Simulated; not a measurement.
Surface: beta-cristobalite SiO2(111) with single silanols, 2x2 cell, lowest Si atoms H-capped and held; cell 10.3 x 10.3 Å at 60°; in-plane lattice constant set by hand; about 7 Å thick over the host's atoms, 24 atoms held. Level of theory: PBE-D3(BJ) (plane waves to 420 eV, PAW). k mesh 1 x 1 x 1. The slab states were run without spin polarisation. No spin-orbit coupling. No Hubbard U. Slab thickness, cell and mesh are as stated and are not converged limits. No zero-point or entropy terms are included. Each state was relaxed from one prepared geometry.

End state of this step: H2O attacks the fragment of WF6 (once exchanged) and HF forms. Atoms near the product:

| atom | x (Å) | y (Å) | z (Å) |
|---|---|---|---|
| O(29) | 5.920 | 5.195 | 7.476 |
| O(48) | 4.810 | 8.661 | 9.218 |
| H(49) | 5.486 | 8.203 | 9.737 |
| O(50) | 7.659 | 4.390 | 9.222 |
| O(52) | 2.495 | 4.057 | 9.190 |
| H(53) | 2.862 | 4.694 | 9.837 |
| W(a0) | 7.713 | 4.879 | 10.987 |
| F(a1) | 6.218 | 6.079 | 10.654 |
| F(a2) | 3.643 | 5.785 | 10.990 |
| F(a3) | 9.003 | 3.634 | 11.430 |
| F(a5) | 7.745 | 5.600 | 12.726 |
| F(a6) | 6.404 | 3.698 | 11.599 |
| O(d0) | 8.947 | 6.278 | 10.603 |
| H(d1) | 4.587 | 5.870 | 10.892 |
| H(d2) | 9.266 | 6.836 | 11.336 |

Task: What energy does it take to move HF into the gas, one a cell, with the surface relaxed behind it, and what are its closest contacts before it leaves?

Result: 0.43 eV. Its closest contacts to the rest of the cell: H(d1)...F(a1) 1.66 Å, F(a2)...H(53) 1.77 Å, H(d1)...H(53) 2.34 Å.

The cristobalite slab is an idealised model of a hydroxylated silica surface, not a relaxed bulk phase.
